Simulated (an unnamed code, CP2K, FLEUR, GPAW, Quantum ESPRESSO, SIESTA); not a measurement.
**One structure in several programs: ZnS (P6_3mc, 8 atoms in the cell)**

Self-consistent single point, at a second geometry (lattice scaled by 0.98). First geometry:

```
CELL_PARAMETERS angstrom
      3.72173     0.00000     0.00000
     -1.86086     3.22311     0.00000
      0.00000     0.00000    12.16743
ATOMIC_POSITIONS crystal
  Zn 0.66667 0.33333 0.74993
  Zn 0.33333 0.66667 0.24993
  Zn 0.00000 0.00000 0.50000
  Zn 0.00000 0.00000 0.00000
  S  0.66667 0.33333 0.93773
  S  0.33333 0.66667 0.43773
  S  0.00000 0.00000 0.68734
  S  0.00000 0.00000 0.18734
```

Shared settings, as the unnamed code writes them: kpoints.mp_grid.grid = 8 8 3; scf.occupations.method = fermi_dirac; scf.occupations.width = 0.02 eV. Potentials and cutoffs stand in the table.

| code | model | ΔF from the first geometry (meV/atom) | pressure (GPa) | largest force (eV/Å) | gap on the mesh (eV) | cutoff |
|---|---|---|---|---|---|---|
| SIESTA | GGA PBE, numerical atomic orbitals DZP, PseudoDojo PBE standard norm-conserving potentials (rewritten from UPF to PSML) | 77.3 | 15.81 | – | 3.491 | grid 350 Ry |
| unnamed code | PBE, default PAW files | 81.4 | 15.86 | 0.032 | 2.781 | default |
| GPAW | PBE, GPAW PAW datasets PBE (gpaw-data 1.0.1) | 82.6 | 16.14 | 0.032 | 2.775 | 850 eV |
| FLEUR | PBE, all-electron FLAPW (FLEUR), scalar-relativistic valence | 83.8 | – | – | 2.783 | Kmax 4.1 1/bohr |
| Quantum ESPRESSO | PBE, GBRV 1.5 ultrasoft (PBE) pseudopotentials | 82.4 | 15.74 | 0.032 | 2.775 | 50 Ry |
| CP2K | PBE, GPW, DZVP-MOLOPT-SR-GTH basis, GTH-PBE potentials (GTH_POTENTIALS) | 85.3 | 16.72 | 0.037 | 2.775 | grid 600 Ry |

Size of the force on each atom (eV/Å): Sizes of forces hide their directions.

```csv
code,Zn1,Zn2,Zn3,Zn4,S5,S6,S7,S8
unnamed code,0.024,0.024,0.032,0.032,0.031,0.031,0.025,0.025
GPAW,0.025,0.025,0.032,0.032,0.032,0.032,0.025,0.025
Quantum ESPRESSO,0.025,0.025,0.032,0.032,0.032,0.032,0.025,0.025
CP2K,0.022,0.022,0.037,0.037,0.036,0.036,0.030,0.030
```

A dash marks a value that a program does not give, or that is left out as unsure.

Gaps are read on the mesh.

The spread over the programs that give each value: ΔF from the first geometry within 8.0 meV/atom; pressure within 0.98 GPa; largest force within 0.005 eV/Å; gap on the mesh within 0.716 eV.

SIESTA and CP2K use small atom-centred bases, whose incompleteness enters pressures, forces and empty levels differently from a plane-wave cutoff. FLEUR treats all electrons, but the usual bases taken here (sphere radii, linearisation, local orbitals, empty states) were not tested for convergence, so the values are no reference for the others. The unnamed code's pressure is given at a fixed set of plane waves, as the other plane-wave codes print theirs; with its correction for the finite basis it is 15.96 GPa. In the gap, SIESTA (by 0.716) lies more than 0.12 eV from the median of the plane-wave programs.

The starting cell comes from a database of computed structures (which also holds hypothetical and non-ambient phases and stackings), without a prior relaxation at this level. Its lattice was rescaled by a random factor within 2.5 % of one. For this run, on top of that: lattice scaled by 0.98.

Keys are those of the unnamed code.
